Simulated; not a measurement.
Start from Cu$_{3}$Sn (space group P6_3/mmc, No. 194; a cell from a computed database, its experimental status unchecked).

```
Cu3Sn
1.0
    5.51194     0.00000     0.00000
   -2.75597     4.77348     0.00000
    0.00000     0.00000     4.27678
Cu Sn
6 2
Cartesian
 -1.47093   4.03156   3.20758
  4.22690   0.74192   1.06919
  1.28504   0.74192   1.06919
  1.47093   4.03156   3.20758
  0.00000   1.48384   3.20758
  2.75597   3.28964   1.06919
  0.00000   3.18232   1.06919
  2.75597   1.59116   3.20758
```

Cartesian axes are those of the cell as printed.

Method: r2SCAN/PAW, no spin-orbit coupling, earlier PAW set.

Base values:

| Property | Result |
|---|---|
| Shortest interatomic distance | 2.570 Å |
| Pressure | 0.0 GPa |

The change: tensile biaxial strain of 2.77 % in the plane normal to [001], as in epitaxy on a mismatched substrate; the out-of-plane cell vector and the atoms relax.

Problem. Estimate the effect on the shortest interatomic distance and pressure.

Solution. The shortest interatomic distance shrinks by 0.004 Å to 2.566 Å, but between different pairs: at first it is a Cu–Cu contact within a layer, which the strain lengthens, and then one between neighbouring layers, which shortens from 2.603 Å. The pressure (mean of the normal stresses, compression positive) goes from zero to -2.4 GPa.

Without a gap, meshes like the base's 10×10×11 leave anisotropic stresses uncertain by several tenths of a GPa, and small strain energies with them. No phonon test of stability was made. The final runs are not spin-polarised.
